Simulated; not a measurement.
Start from HfO2 in the fluorite structure (space group Fm-3m, No. 225; a = 5.044 Å). Axes: x, y, z lie along the cube axes.

All numbers come from PBEsol (PAW, no SOC).

Strains are applied to the cell and any free atomic positions relax; under biaxial strain the out-of-plane vector relaxes too.

One change was made to it. Results:

| quantity | base | after |
|---|---|---|
| pressure (mean of the normal stresses, compression positive) | 0.00 GPa | -6.11 GPa |
| band gap | 3.69 eV | 3.47 eV |

Task: Which change produced these results?
(A) biaxial strain +2.00 %, plane normal [001], relaxed out of plane
(B) biaxial strain −3.00 %, plane normal [001], relaxed out of plane
(C) biaxial strain +1.50 %, plane normal [001], relaxed out of plane

Result: C, biaxial strain +1.50 %, plane normal [001], relaxed out of plane. For comparison, the band gap in the other runs: biaxial strain −3.00 %, plane normal [001], relaxed out of plane gives 3.35 eV; biaxial strain +2.00 %, plane normal [001], relaxed out of plane gives 3.39 eV.

With Hf present, leaving out spin-orbit coupling can change the band edges. No phonon test of stability was made. This is not the structure that HfO2 has at room temperature and ambient pressure.
